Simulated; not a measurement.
Cost against accuracy: kpoints.mp_grid.grid for Ga2O3 (P1, 10 atoms in the cell)

Cell: a = 6.3265 Å, b = 6.3265 Å, c = 5.8174 Å, α = 103.35°, β = 103.35°, γ = 27.87°.

Method: HSE06, PAW files made with PBE (plane waves).

Base settings: basis.ecutwfc = 420 eV; kpoints.mp_grid.grid = 4 4 2; hamiltonian.xc = hse06; hamiltonian.pseudopotentials = {kind: paw} (the program's default PAW files); scf.occupations.method = fixed.

Misses are taken against the tightest run, 5 5 3, which need not be fully converged itself. The energy is the free energy per atom.

Core times come from one kind of shared machine and are given to one figure; runs under 30 s give none.

The starting cell comes from a database of computed structures (which also holds hypothetical and non-ambient phases and stackings), without a prior relaxation at this level. Its atoms were displaced at random from the sites of space group no. 12. In the base run, forces exceed 1 eV/Å. The program's pressure includes its estimate of the finite-basis (Pulay) stress.

The runs (kpoints.mp_grid.grid): 2 2 1 | 3 3 2 | 4 4 2 | 4 4 3 | 5 5 3.

Problem. Which is the coarsest setting among those run that, with all tighter ones, holds the energy within 20 meV/atom of the reference, and what does it save?

Solution. 3 3 2, off by 11 meV/atom; it needs about 0.2 of the reference's time.

Problem. Which is the coarsest setting among those run that, with all tighter ones, holds the energy within 5 meV/atom of the reference, and what does it save?

Solution. 4 4 2, off by 3.1 meV/atom; it needs about 0.4 of the reference's time.

Problem. What does the step from 3 3 2 to 4 4 3 buy?

Solution. It takes the miss in the energy from 11 to 1.0 meV/atom, for roughly 3 times the time.

| kpoints.mp_grid.grid | energy less reference (meV/atom) | pressure less reference (GPa) | largest difference in the force on any atom (eV/Å) | core time / reference (rough) |
|---|---|---|---|---|
| 2 2 1 | 181.53 | 1.74 | 0.418 | – |
| 3 3 2 | 10.55 | 0.07 | 0.025 | 0.2 |
| 4 4 2 | 3.05 | 0.00 | 0.013 | 0.4 |
| 4 4 3 | 1.03 | 0.00 | 0.002 | 0.6 |
| 5 5 3 | 0.00 | 0.00 | 0.000 | 1 |

Keys are those of the program.
